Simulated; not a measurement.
# ZrSiO4 (I4₁/amd, No. 141)

Level of theory: LDA (plane waves, PAW).

Numerical settings: plane-wave cutoff 520 eV, 8×8×8 k mesh, scalar-relativistic PAW data made under PBE.

Cell (relaxed at this level):

Space group I4₁/amd, origin choice 1 (No. 141); a = b = 6.562 Å, c = 5.936 Å, α = β = γ = 90.00°

```json
[
 {"atom": "Zr", "site": "4a", "symmetry": "-4m2", "x": "0.0000", "y": "0.0000", "z": "0.0000"},
 {"atom": "Si", "site": "4b", "symmetry": "-4m2", "x": "0.0000", "y": "0.0000", "z": "0.5000"},
 {"atom": "O", "site": "16h", "symmetry": ".m.", "x": "0.3154", "y": "0.0000", "z": "0.0691"}
]
```
(The calculation used a cell of 12 atoms; values per cell refer to that cell.)

```yaml
Voigt–Reuss–Hill bulk modulus: 236 GPa
polycrystal shear modulus (Hill average): 107 GPa
young_modulus: 278 GPa
poisson_ratio: 0.303
```

Elastic constants are with the ions relaxed.

Computed values are for the static lattice.
